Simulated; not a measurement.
A periodic model of amorphous C48:

```
C
1.0
    7.40879     0.00000     0.00000
    0.00000     7.40879     0.00000
    0.00000     0.00000     7.40879
C
48
Direct
  0.57082   0.86751   0.21059
  0.72684   0.22304   0.84866
  0.40098   0.82616   0.28930
  0.04851   0.38778   0.93126
  0.94802   0.74720   0.66665
  0.77629   0.56250   0.44621
  0.49788   0.44389   0.22779
  0.47592   0.51605   0.53628
  0.08428   0.70121   0.36860
  0.15696   0.38053   0.61908
  0.68472   0.05376   0.47751
  0.83394   0.99456   0.17850
  0.49196   0.56949   0.71487
  0.07575   0.82912   0.98268
  0.45493   0.18720   0.01111
  0.86485   0.22789   0.71625
  0.59683   0.50855   0.38884
  0.65582   0.65634   0.76562
  0.38161   0.91060   0.46115
  0.69238   0.98716   0.30422
  0.99691   0.52372   0.16527
  0.89014   0.43201   0.02774
  0.56367   0.31720   0.10061
  0.71317   0.85100   0.07006
  0.78757   0.65088   0.61637
  0.07884   0.72230   0.15215
  0.23962   0.88281   0.58798
  0.28165   0.10202   0.04849
  0.75270   0.75085   0.91530
  0.32354   0.50439   0.19184
  0.93767   0.78507   0.85542
  0.25983   0.68439   0.24982
  0.51803   0.00926   0.55295
  0.97733   0.12136   0.22624
  0.55610   0.13464   0.85660
  0.14442   0.19580   0.13936
  0.03687   0.31494   0.75722
  0.46300   0.03864   0.72981
  0.95971   0.20338   0.40349
  0.83609   0.15387   0.53896
  0.97177   0.53151   0.36394
  0.32534   0.47761   0.63919
  0.29258   0.95647   0.76004
  0.16542   0.40443   0.10862
  0.21893   0.95107   0.93391
  0.08631   0.78905   0.54384
  0.06192   0.36687   0.45000
  0.73196   0.33577   0.00619
```

Level of theory: PBE-D3(BJ), scalar-relativistic without spin-orbit coupling (plane waves to 420 eV, PAW). Neutral PBE cell, which sets pressure and energy (the geometry was relaxed on a single k-point): sampling: a 2×2×2 Γ-centred mesh; Fermi-Dirac width 0.05 eV; no spin polarisation.

A CHGNet melt-quench gave the starting glass, which DFT then relaxed. The hot cell was widened where its pressure passed 15 GPa and brought back towards the set density. It is the lowest in DFT energy of 2 quenches. It is a model cell: composition and starting density were chosen by hand, and all elements were melted together. The geometry includes D3(BJ) dispersion. A short ab initio anneal came between quench and relaxation. Its density started from a set value of 2.42 and ended at 2.35 g/cm³. Cooling (nominally 1600 K/ps over its main leg) ran many orders faster than in experiment, which tends to leave more defects and strain. One small periodic cell is one sample of the glass; other quenches scatter about these values. The volume was free in the relaxation, at fixed shape.

Question: Give the pressure, the energy against reference phases and the spacing of the highest filled and lowest empty levels.

Answer: 
Pressure on a 2×2×2 Γ-centred mesh: 0.14 GPa
Largest force and stress component on that mesh (the relaxation ran on one k-point at (1/4, 1/4, 1/4)): 0.47 eV/Å and 8.5 GPa
Energy relative to graphite (lowest mix at this level among the phases computed, not always the ambient ones): 0.592 eV/atom
Gap on a 2×2×2 Γ-centred mesh (PBE): within the smearing (under twice its width)

Question: At PBE and the zone centre, how localised are the states just below and above the Fermi level (participation number: the atoms over which a state spreads)?

Answer: The highest filled state is spread over 12.1 atoms' worth, largest on C47, with weights by element (charge in smoothed Voronoi cells) C 1.00. The lowest empty state is spread over 19.8 atoms' worth, largest on C23, with weights by element (charge in smoothed Voronoi cells) C 1.00.

The smearing partly fills the levels next to the Fermi energy. So small a spacing on the mesh in one fast-quenched cell at PBE doesn't show the material to be a metal.

Bonds are counted up to C-C 1.76 Å.
